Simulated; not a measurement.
Start of a relaxation of (AlN)8/(GaN)2 wurtzite (11-20) superlattice on AlN:

```yaml
crystal:
  lattice:
    - [5.42176, 0.00000, 0.00000]
    - [0.00000, 5.01815, 0.00000]
    - [0.00000, 0.00000, 15.81997]
  atoms:
    - { symbol: Al, position: [0.00000, 0.00000, 0.00000] }
    - { symbol: N, position: [0.00000, 0.37600, 0.00000] }
    - { symbol: Al, position: [0.66667, 0.50000, 0.00000] }
    - { symbol: N, position: [0.66667, 0.87600, 0.00000] }
    - { symbol: Al, position: [0.50000, 0.00000, 0.09893] }
    - { symbol: N, position: [0.50000, 0.37600, 0.09893] }
    - { symbol: Al, position: [0.16667, 0.50000, 0.09893] }
    - { symbol: N, position: [0.16667, 0.87600, 0.09893] }
    - { symbol: Al, position: [0.00000, 0.00000, 0.19787] }
    - { symbol: N, position: [0.00000, 0.37600, 0.19787] }
    - { symbol: Al, position: [0.66667, 0.50000, 0.19787] }
    - { symbol: N, position: [0.66667, 0.87600, 0.19787] }
    - { symbol: Al, position: [0.50000, 0.00000, 0.29680] }
    - { symbol: N, position: [0.50000, 0.37600, 0.29680] }
    - { symbol: Al, position: [0.16667, 0.50000, 0.29680] }
    - { symbol: N, position: [0.16667, 0.87600, 0.29680] }
    - { symbol: Al, position: [0.00000, 0.00000, 0.39573] }
    - { symbol: N, position: [0.00000, 0.37600, 0.39573] }
    - { symbol: Al, position: [0.66667, 0.50000, 0.39573] }
    - { symbol: N, position: [0.66667, 0.87600, 0.39573] }
    - { symbol: Al, position: [0.50000, 0.00000, 0.49466] }
    - { symbol: N, position: [0.50000, 0.37600, 0.49466] }
    - { symbol: Al, position: [0.16667, 0.50000, 0.49466] }
    - { symbol: N, position: [0.16667, 0.87600, 0.49466] }
    - { symbol: Al, position: [0.00000, 0.00000, 0.59360] }
    - { symbol: N, position: [0.00000, 0.37600, 0.59360] }
    - { symbol: Al, position: [0.66667, 0.50000, 0.59360] }
    - { symbol: N, position: [0.66667, 0.87600, 0.59360] }
    - { symbol: Al, position: [0.50000, 0.00000, 0.69253] }
    - { symbol: N, position: [0.50000, 0.37600, 0.69253] }
    - { symbol: Al, position: [0.16667, 0.50000, 0.69253] }
    - { symbol: N, position: [0.16667, 0.87600, 0.69253] }
    - { symbol: Ga, position: [0.00000, 0.00000, 0.79413] }
    - { symbol: N, position: [0.00000, 0.37600, 0.79413] }
    - { symbol: Ga, position: [0.66667, 0.50000, 0.79413] }
    - { symbol: N, position: [0.66667, 0.87600, 0.79413] }
    - { symbol: Ga, position: [0.50000, 0.00000, 0.89840] }
    - { symbol: N, position: [0.50000, 0.37600, 0.89840] }
    - { symbol: Ga, position: [0.16667, 0.50000, 0.89840] }
    - { symbol: N, position: [0.16667, 0.87600, 0.89840] }
```

Level of theory: PBE (plane waves to 420 eV, PAW). Spin–orbit coupling is left out. Its k-point mesh 5×5×2, Fermi–Dirac width 0.01 eV.

Held fixed: cell quantities a, b, angles; free forces relaxed under 0.02 eV/Å.

Task: What does it relax into, and how much energy is released?

Result: The energy falls by 0.315 eV, and the end has space group Pca2_1, which the start had and the run cannot lower.

```yaml
crystal:
  lattice:
    - [5.42176, 0.00000, 0.00000]
    - [0.00000, 5.01815, 0.00000]
    - [0.00000, 0.00000, 15.80961]
  atoms:
    - { symbol: Al, position: [0.99920, 0.99785, 0.00011] }
    - { symbol: N, position: [0.99722, 0.37561, 0.00136] }
    - { symbol: Al, position: [0.66747, 0.49785, 0.00011] }
    - { symbol: N, position: [0.66945, 0.87561, 0.00136] }
    - { symbol: Al, position: [0.49958, 0.99658, 0.09897] }
    - { symbol: N, position: [0.49955, 0.37737, 0.09862] }
    - { symbol: Al, position: [0.16709, 0.49658, 0.09897] }
    - { symbol: N, position: [0.16712, 0.87737, 0.09862] }
    - { symbol: Al, position: [0.00007, 0.99596, 0.19769] }
    - { symbol: N, position: [0.99995, 0.37748, 0.19783] }
    - { symbol: Al, position: [0.66659, 0.49596, 0.19769] }
    - { symbol: N, position: [0.66672, 0.87748, 0.19783] }
    - { symbol: Al, position: [0.50005, 0.99593, 0.29681] }
    - { symbol: N, position: [0.49995, 0.37745, 0.29672] }
    - { symbol: Al, position: [0.16661, 0.49593, 0.29681] }
    - { symbol: N, position: [0.16671, 0.87745, 0.29672] }
    - { symbol: Al, position: [0.00005, 0.99593, 0.39572] }
    - { symbol: N, position: [0.99995, 0.37745, 0.39581] }
    - { symbol: Al, position: [0.66661, 0.49593, 0.39572] }
    - { symbol: N, position: [0.66671, 0.87745, 0.39581] }
    - { symbol: Al, position: [0.50007, 0.99596, 0.49484] }
    - { symbol: N, position: [0.49995, 0.37748, 0.49470] }
    - { symbol: Al, position: [0.16659, 0.49596, 0.49484] }
    - { symbol: N, position: [0.16672, 0.87748, 0.49470] }
    - { symbol: Al, position: [0.99958, 0.99658, 0.59356] }
    - { symbol: N, position: [0.99955, 0.37737, 0.59391] }
    - { symbol: Al, position: [0.66709, 0.49658, 0.59356] }
    - { symbol: N, position: [0.66712, 0.87737, 0.59391] }
    - { symbol: Al, position: [0.49920, 0.99785, 0.69242] }
    - { symbol: N, position: [0.49722, 0.37561, 0.69117] }
    - { symbol: Al, position: [0.16747, 0.49785, 0.69242] }
    - { symbol: N, position: [0.16945, 0.87561, 0.69117] }
    - { symbol: Ga, position: [0.00256, 0.99864, 0.79423] }
    - { symbol: N, position: [0.00845, 0.38714, 0.79270] }
    - { symbol: Ga, position: [0.66411, 0.49864, 0.79423] }
    - { symbol: N, position: [0.65822, 0.88714, 0.79270] }
    - { symbol: Ga, position: [0.50256, 0.99864, 0.89830] }
    - { symbol: N, position: [0.50845, 0.38714, 0.89983] }
    - { symbol: Ga, position: [0.16411, 0.49864, 0.89830] }
    - { symbol: N, position: [0.15822, 0.88714, 0.89983] }
```
